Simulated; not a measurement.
Fermi-surface data of NaReO₃ (Pm-3m)

Input:

```yaml
crystal:
  lattice:
    - [3.83644, 0.00000, 0.00000]
    - [0.00000, 3.83644, 0.00000]
    - [0.00000, 0.00000, 3.83644]
  atoms:
    - { symbol: Na, position: [0.00000, 0.00000, 0.00000] }
    - { symbol: Re, position: [0.50000, 0.50000, 0.50000] }
    - { symbol: O, position: [0.50000, 0.50000, 0.00000] }
    - { symbol: O, position: [0.00000, 0.50000, 0.50000] }
    - { symbol: O, position: [0.50000, 0.00000, 0.50000] }
```

Calculation: PBEsol, rigid bands (plane waves, PAW, scalar-relativistic). How the cell was made: cell and atoms relaxed with PBEsol.

```
Item                                                             Result
------------------------------------  ---------------------------------
density of states at the Fermi level  1.49 states/(eV·cell), both spins
bare Sommerfeld coefficient                   0.70 mJ/(mol of atoms·K²)
Drude plasma energy                                              6.1 eV
root-mean-square Fermi velocity                               7.4e5 m/s
resistivity times τ                                   13.1 ×10⁻²² Ω·m·s
```

A metal at this level (no band gap); rigid bands, thermally averaged at 300 K, both spins. Spin-orbit coupling is left out, which matters with elements this heavy. τ is one relaxation time for all states.

Computed structure with no diffraction record at hand here (it may be known, metastable or hypothetical): NaReO3 (Pm-3m).
